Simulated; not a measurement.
Start from SnSe in the rock salt structure (space group Fm-3m, No. 225; a = 6.019 Å). Axes: x, y, z lie along the cube axes.

Method: r2SCAN, no spin-orbit coupling, earlier PAW set.

A first run, uniaxial strain ε_yy = +1.18 %, gives secant values C11 ≈ 130 GPa and C12 ≈ 12 GPa from its stress. A second run applies isotropic strain +0.98 %.

Q: What does linear elasticity predict for the bulk modulus −ΔP/(ΔV/V₀) in the second run, and what does the run give?

A: Linear elasticity: (C11 + 2 C12)/3 = 51 GPa. The run gives 49 GPa; most of the difference comes from the rounding of C11 above, the rest from nonlinear terms at these strains and numerical noise.

Whether these cells are dynamically stable was not tested.
